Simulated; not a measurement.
Consider ZrS2 in the CdI2 type structure (space group P-3m1, No. 164; a = 3.578 Å, c = 5.540 Å as relaxed with PBEsol-D3(BJ); layered, stacked along the Cartesian z axis). Axes: x lies along a and z along c of the hexagonal cell.

Modification: uniaxial strain ε_xx = −0.33 %, all other strain components held at zero; the atoms relax in the strained cell.

Levels (PAW): PBEsol-D3(BJ) (420 eV, scalar-relativistic without spin-orbit coupling); r2SCAN (500 eV, spin-orbit coupling left out); HSE06 (420 eV, spin-orbit coupling left out).

One geometry, relaxed with PBEsol-D3(BJ), under each level:

```tsv
level	band gap	lowest conduction level above the VBM at special points	hole mass
PBEsol-D3(BJ)	0.27 eV	M₂ 0.27 eV; L₂ 0.28 eV; V₂ 0.51 eV; Y₂ 0.52 eV	0.17 mₑ along z, 2.1 mₑ across (at Γ)
r2SCAN	0.63 eV	M₂ 0.63 eV; L₂ 0.64 eV; V₂ 0.86 eV; Y₂ 0.87 eV	0.19 mₑ along z, 2.2 mₑ across (at Γ)
HSE06	…	…	–
```

Give the withheld HSE06 results.


- HSE06, band gap: 1.06 eV
- HSE06, lowest conduction level above the VBM at special points: M₂ 1.06 eV; L₂ 1.07 eV; V₂ 1.28 eV; Γ 2.09 eV (among Γ, M₂, L₂ and V₂ only; Y₂ was not evaluated)

Single points use the geometry relaxed with PBEsol-D3(BJ). HSE06 was sampled on its mesh, a few special points and the semilocal edge points, so its gap is an upper bound. Masses are band curvatures over ±0.01 Å⁻¹ around the edge. Stability against distortions was not tested. A zero or small gap of ZrS2 can be the functional's error rather than a property of the material. Labels are those of the standard path for the strained cell's own space group, C2/m.
